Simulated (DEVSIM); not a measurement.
Structure: abrupt InP n-p junction, at 300 K.

| layer (left to right) | material | thickness (μm) | Nd (cm⁻³) | Na (cm⁻³) | τn (s) | τp (s) |
|---|---|---|---|---|---|---|
| 1 | InP | 2.40 | 5e16 | - | 2.4e-9 | 2.4e-9 |
| 2 | InP | 3.90 | - | 3e14 | 2.4e-9 | 2.4e-9 |

Left contact: ohmic. Right contact: ohmic. Voltage is applied to the left contact. Recombination: SRH at mid-gap, Auger. Mobility is constant in doping. Where it depends on doping, it is μmin + (μ − μmin)/(1 + (N/Nref)^α).

The device is made up for the run: typed textbook-type constants, with dimensions and the other settings drawn at random. Values at 300 K. The table also holds parameters that only a changed run uses.

| parameter | InP |
|---|---|
| gap (eV) | 1.344 |
| affinity (eV) | 4.38 |
| permittivity | 12.5 |
| Nc (cm⁻³) | 5.7e17 |
| Nv (cm⁻³) | 1.1e19 |
| μn (cm²/Vs) | 5200 |
| μp (cm²/Vs) | 170 |
| μn,min | 400 |
| μp,min | 10 |
| Nref,n | 3e17 |
| Nref,p | 4.9e17 |
| αn | 0.47 |
| αp | 0.62 |
| Cn (cm⁶/s) | 9e-31 |
| Cp (cm⁶/s) | 9e-31 |

Model (solved in DEVSIM): 1D drift-diffusion, Boltzmann statistics, complete ionisation; no tunnelling, impact ionisation, image-force lowering or self-heating.

Base results: potential step across the device at zero bias (V) 1.009; dark forward voltage at 1 A/cm² (V) 0.799; largest field in the device at zero bias (V/cm) 14000; dark forward voltage at 100 A/cm² (V) 1.021.

### Question
What follows from this one change: thickness of layer 2 3.9 → 1.4 μm?

### Answer
potential step across the device at zero bias little changed (1.009 V); dark forward voltage at 1 A/cm² 0.799 → 0.755 V; largest field in the device at zero bias little changed (14000 V/cm); dark forward voltage at 100 A/cm² 1.021 → 0.911 V.

### Question
What follows from this one change: doping Nd of layer 1 5e+16 → 5e+15 cm^-3?

### Answer
potential step across the device at zero bias 1.009 → 0.950 V; dark forward voltage at 1 A/cm² little changed (0.800 V); largest field in the device at zero bias 14000 → 8700 V/cm; dark forward voltage at 100 A/cm² 1.021 → 1.038 V.

### Question
What follows from this one change: minority lifetime in layer 2 2.4e-09 → 7.2e-08 s?

### Answer
potential step across the device at zero bias little changed (1.009 V); dark forward voltage at 1 A/cm² little changed (0.800 V); largest field in the device at zero bias little changed (14000 V/cm); dark forward voltage at 100 A/cm² 1.021 → 0.959 V.

### Question
What follows from this one change: doping Na of layer 2 3e+14 → 3e+15 cm^-3?

### Answer
potential step across the device at zero bias 1.009 → 1.069 V; dark forward voltage at 1 A/cm² 0.799 → 0.857 V; largest field in the device at zero bias 14000 → 29000 V/cm; dark forward voltage at 100 A/cm² 1.021 → 1.010 V.
